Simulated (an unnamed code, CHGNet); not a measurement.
**Ta₂Si (I4/mcm, No. 140, 6 atoms in the cell; start mp-2783): lattice constant a by level of theory**

No measured value is used here.

```
level (code)           value (Å)
---------------------  ---------
CHGNet 0.3.0               6.144
LDA (unnamed code)               6.092
PBE (unnamed code)                   …
PBEsol (unnamed code)            6.137
PBE-D3(BJ) (unnamed code)        6.135
PBE-D4 (unnamed code)            6.160
r²SCAN (unnamed code)                …
r²SCAN-D4 (unnamed code)         6.159
r²SCAN+rVV10 (unnamed code)          …
```

Task: Complete the blanks.

Result: 
- PBE (unnamed code), value (Å): 6.192
- r²SCAN (unnamed code), value (Å): 6.168
- r²SCAN+rVV10 (unnamed code), value (Å): 6.155

Density-functional levels without +SOC have no spin–orbit coupling. CHGNet 0.3.0, LDA, PBE, PBEsol, PBE-D3(BJ), PBE-D4, r²SCAN, r²SCAN-D4, r²SCAN+rVV10: the relaxation could not lower the start's symmetry, so the cell can be a saddle point above a distorted one. The unnamed code's density-functional and Hartree–Fock values are scalar-relativistic unless marked +SOC, with PAW data made under PBE.

Machine-learned potentials (CHGNet 0.3.0) are trained on DFT data: a solid inside that data is no test of them.

A start named mp-… is a Materials Project structure, which need not be a measured phase.
